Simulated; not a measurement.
A structure of bcc W (1 1 0) on monoclinic HfO2 (0 1 0), 1 Mg on Hf sites of the substrate and one O taken out at each interface (film strained to the substrate, started from cuts of the bulks and a machine-learned relaxation; slabs Mg2Hf10O22 and W16, which can lie off the formulas) off equilibrium:

```yaml
crystal:
  lattice:
    - [5.35206, -0.00031, 0.06580]
    - [0.86512, 5.08703, 0.12321]
    - [-2.10814, -0.66964, 26.98552]
  atoms:
    - { symbol: Mg, position: [0.33593, 0.53741, 0.03875] }
    - { symbol: Hf, position: [0.79164, 0.83559, 0.21961] }
    - { symbol: Hf, position: [0.26842, 0.79078, 0.14433] }
    - { symbol: Hf, position: [0.80247, 0.40126, 0.11461] }
    - { symbol: O, position: [0.92107, 0.04257, 0.15400] }
    - { symbol: O, position: [0.42847, 0.04446, 0.19373] }
    - { symbol: O, position: [0.71126, 0.25587, 0.04726] }
    - { symbol: O, position: [0.08886, 0.56554, 0.18919] }
    - { symbol: O, position: [0.10541, 0.52443, 0.09499] }
    - { symbol: O, position: [0.52540, 0.72226, 0.09299] }
    - { symbol: O, position: [0.59025, 0.54358, 0.18157] }
    - { symbol: Hf, position: [0.38509, 0.37910, 0.23889] }
    - { symbol: Hf, position: [0.85479, 0.83652, 0.41376] }
    - { symbol: Hf, position: [0.32785, 0.82775, 0.33468] }
    - { symbol: Hf, position: [0.91099, 0.38771, 0.31795] }
    - { symbol: O, position: [0.26611, 0.17297, 0.29388] }
    - { symbol: O, position: [0.97428, 0.04320, 0.35894] }
    - { symbol: O, position: [0.47830, 0.04123, 0.39181] }
    - { symbol: O, position: [0.76101, 0.17370, 0.26085] }
    - { symbol: O, position: [0.15830, 0.55172, 0.37478] }
    - { symbol: O, position: [0.07988, 0.66406, 0.27852] }
    - { symbol: O, position: [0.58475, 0.66025, 0.27892] }
    - { symbol: O, position: [0.65393, 0.55535, 0.37351] }
    - { symbol: Hf, position: [0.44686, 0.37882, 0.43314] }
    - { symbol: Mg, position: [0.89169, 0.67647, 0.61365] }
    - { symbol: Hf, position: [0.42662, 0.81271, 0.53684] }
    - { symbol: Hf, position: [0.96650, 0.42698, 0.50839] }
    - { symbol: O, position: [0.31467, 0.17344, 0.49835] }
    - { symbol: O, position: [0.51519, 0.95900, 0.60491] }
    - { symbol: O, position: [0.81019, 0.17145, 0.45884] }
    - { symbol: O, position: [0.12521, 0.69055, 0.55809] }
    - { symbol: O, position: [0.15237, 0.65339, 0.46434] }
    - { symbol: O, position: [0.64925, 0.67199, 0.47070] }
    - { symbol: O, position: [0.70398, 0.49465, 0.55896] }
    - { symbol: W, position: [0.01393, 0.98560, 0.70206] }
    - { symbol: W, position: [0.50298, 0.98450, 0.67643] }
    - { symbol: W, position: [0.75374, 0.47890, 0.70379] }
    - { symbol: W, position: [0.25907, 0.48192, 0.70181] }
    - { symbol: W, position: [0.65924, 0.22964, 0.78357] }
    - { symbol: W, position: [0.16516, 0.23029, 0.78371] }
    - { symbol: W, position: [0.41112, 0.73607, 0.78389] }
    - { symbol: W, position: [0.90726, 0.73569, 0.78404] }
    - { symbol: W, position: [0.31660, 0.48255, 0.86852] }
    - { symbol: W, position: [0.81275, 0.48205, 0.86864] }
    - { symbol: W, position: [0.05838, 0.98777, 0.86886] }
    - { symbol: W, position: [0.56450, 0.98847, 0.86895] }
    - { symbol: W, position: [0.96494, 0.73610, 0.95070] }
    - { symbol: W, position: [0.46976, 0.73943, 0.94874] }
    - { symbol: W, position: [0.72129, 0.23299, 0.97532] }
    - { symbol: W, position: [0.20945, 0.23292, 0.95039] }
```

All values below come from PBE (plane waves to 420 eV, PAW). Spin–orbit coupling is left out; the runs are not spin-polarised. Its k-point mesh 5×5×1, Fermi–Dirac width 0.05 eV.

Question: What forces act on the atoms (eV/Å, in the order given), and what is the pressure?

Answer: 
| atom | Fx | Fy | Fz |
|---|---|---|---|
| Mg1 | -0.224 | 0.054 | 0.627 |
| Hf2 | -0.019 | -0.007 | 0.082 |
| Hf3 | -0.156 | -0.036 | 0.495 |
| Hf4 | 0.210 | 0.075 | 0.741 |
| O5 | -0.003 | 0.098 | -0.180 |
| O6 | -0.040 | -0.048 | -0.061 |
| O7 | -0.208 | 0.053 | -0.628 |
| O8 | 0.056 | 0.067 | -0.093 |
| O9 | 0.242 | -0.021 | -0.518 |
| O10 | 0.039 | -0.274 | -0.394 |
| O11 | 0.038 | 0.046 | -0.213 |
| Hf12 | -0.044 | 0.005 | 0.051 |
| Hf13 | 0.016 | -0.013 | -0.098 |
| Hf14 | -0.026 | -0.022 | -0.013 |
| Hf15 | 0.029 | 0.006 | -0.001 |
| O16 | -0.006 | -0.016 | -0.007 |
| O17 | -0.034 | -0.007 | 0.032 |
| O18 | 0.046 | 0.052 | 0.059 |
| O19 | 0.001 | -0.024 | -0.025 |
| O20 | 0.011 | 0.003 | 0.000 |
| O21 | 0.003 | -0.003 | 0.013 |
| O22 | 0.006 | 0.017 | -0.025 |
| O23 | -0.003 | -0.010 | 0.037 |
| Hf24 | -0.006 | 0.025 | -0.123 |
| Mg25 | 0.203 | -0.016 | -0.572 |
| Hf26 | -0.176 | -0.069 | -0.607 |
| Hf27 | 0.153 | 0.009 | -0.438 |
| O28 | -0.005 | -0.060 | 0.149 |
| O29 | 0.180 | -0.050 | 0.522 |
| O30 | 0.008 | 0.044 | 0.058 |
| O31 | -0.227 | 0.023 | 0.487 |
| O32 | -0.040 | -0.062 | 0.108 |
| O33 | -0.068 | -0.015 | 0.174 |
| O34 | 0.008 | 0.207 | 0.362 |
| W35 | 0.026 | 0.033 | -0.023 |
| W36 | -0.033 | 0.032 | -0.200 |
| W37 | -0.033 | -0.013 | 0.050 |
| W38 | 0.018 | -0.042 | -0.032 |
| W39 | 0.008 | -0.004 | 0.018 |
| W40 | 0.000 | 0.001 | 0.042 |
| W41 | -0.013 | 0.004 | -0.002 |
| W42 | 0.007 | -0.004 | -0.004 |
| W43 | -0.004 | -0.005 | -0.004 |
| W44 | 0.005 | -0.001 | -0.001 |
| W45 | 0.015 | 0.008 | -0.058 |
| W46 | -0.022 | 0.003 | -0.014 |
| W47 | -0.027 | 0.034 | 0.038 |
| W48 | 0.046 | 0.014 | -0.066 |
| W49 | 0.039 | -0.028 | 0.235 |
| W50 | 0.005 | -0.062 | 0.020 |

Pressure: -0.57 GPa.
